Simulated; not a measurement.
Structure of rock-salt LiF, Li interstitial (periodic cell): The frame is taken from a snapshot of dynamics held at 100 K (mean kinetic temperature of the stretch 96 K), run with the CHGNet potential and a short-range wall. The name is that of the starting crystal, which the dynamics can distort; the cell is held at a set size, which can lie a per cent or two off the relaxed lattice, and any defect was built in by hand and is neutral. The stretch lasted under a few ps.

```
CELL_PARAMETERS angstrom
      8.07245     0.00000     0.00000
      0.00000     8.07245     0.00000
      0.00000     0.00000     8.07245
ATOMIC_POSITIONS crystal
  Li 0.99686 0.99248 0.99013
  F  0.24689 0.99745 0.00192
  Li 0.02836 0.27355 0.21058
  F  0.25319 0.26461 0.25311
  Li 0.24574 0.00960 0.24398
  F  0.98976 0.01447 0.23624
  Li 0.26378 0.26436 0.98934
  F  0.99782 0.24894 0.98664
  Li 0.04016 0.96847 0.52913
  F  0.26204 0.99340 0.50228
  Li 0.01961 0.24838 0.74928
  F  0.24852 0.24744 0.76183
  Li 0.26573 0.98468 0.75858
  F  0.00733 0.98744 0.74815
  Li 0.26460 0.23844 0.50603
  F  0.00715 0.23865 0.49948
  Li 0.99103 0.50140 0.98594
  F  0.24877 0.50367 0.99175
  Li 0.98599 0.75612 0.24872
  F  0.24130 0.76201 0.25017
  Li 0.23629 0.51140 0.24358
  F  0.99308 0.51276 0.23464
  Li 0.24374 0.74786 0.99730
  F  0.00073 0.75040 0.99972
  Li 0.00861 0.49391 0.49979
  F  0.25364 0.49261 0.49615
  Li 0.98619 0.74333 0.75991
  F  0.24824 0.74736 0.74878
  Li 0.25270 0.49730 0.74684
  F  0.99935 0.49701 0.74000
  Li 0.24496 0.73786 0.49510
  F  0.99252 0.74287 0.50384
  Li 0.49738 0.98315 0.98129
  F  0.74581 0.99256 0.99551
  Li 0.49986 0.25419 0.24047
  F  0.76194 0.26018 0.25331
  Li 0.72012 0.98328 0.22178
  F  0.49473 0.00873 0.24067
  Li 0.75351 0.25014 0.00086
  F  0.50283 0.25068 0.99851
  Li 0.50045 0.99172 0.49642
  F  0.73622 0.00405 0.50635
  Li 0.49670 0.25009 0.75372
  F  0.74444 0.24860 0.75702
  Li 0.74667 0.00312 0.74730
  F  0.50248 0.00474 0.74891
  Li 0.70998 0.28193 0.53453
  F  0.49143 0.26219 0.50222
  Li 0.51081 0.49566 0.99989
  F  0.75662 0.49534 0.99766
  Li 0.48458 0.75502 0.25986
  F  0.75075 0.75539 0.25953
  Li 0.75537 0.50417 0.24277
  F  0.50080 0.49177 0.25388
  Li 0.74873 0.74290 0.00388
  F  0.50075 0.74191 0.00977
  Li 0.49328 0.51102 0.51218
  F  0.75633 0.50488 0.49983
  Li 0.48766 0.73600 0.75617
  F  0.74610 0.75109 0.75392
  Li 0.76219 0.50638 0.75645
  F  0.51070 0.49845 0.75331
  Li 0.74411 0.74628 0.52079
  F  0.50722 0.74024 0.50072
  Li 0.87585 0.11992 0.38234
```

Computed with PBE, scalar-relativistic without spin-orbit coupling (plane waves to 420 eV, PAW). Sampling: a 2×2×2 Γ-centred mesh; Fermi-Dirac width 0.01 eV; collinear spin, started from moments on atoms next to the defect (it ended at a net 0.0 μB; no other start was tried, so the spin state can be metastable).

Problem. What static pressure (without the ions' kinetic part) does the frame have on this sampling and cutoff?

Solution. 6.56 GPa

Problem. Which atoms bear the largest forces, and how large is the r.m.s. force component?

Solution. F12 (0.68 eV/Å along [0.64, 0.19, -0.74]), Li57 (0.68 eV/Å along [0.22, -0.53, -0.82]), F64 (0.65 eV/Å along [-0.80, 0.55, 0.23]), F52 (0.63 eV/Å along [-0.49, -0.20, -0.85]), F26 (0.63 eV/Å along [-0.38, 0.77, 0.51]), F16 (0.61 eV/Å along [0.52, 0.59, 0.61]), F54 (0.61 eV/Å along [0.10, 0.82, -0.57]), Li63 (0.60 eV/Å along [0.34, -0.01, -0.94]). The r.m.s. component is 0.23 eV/Å.
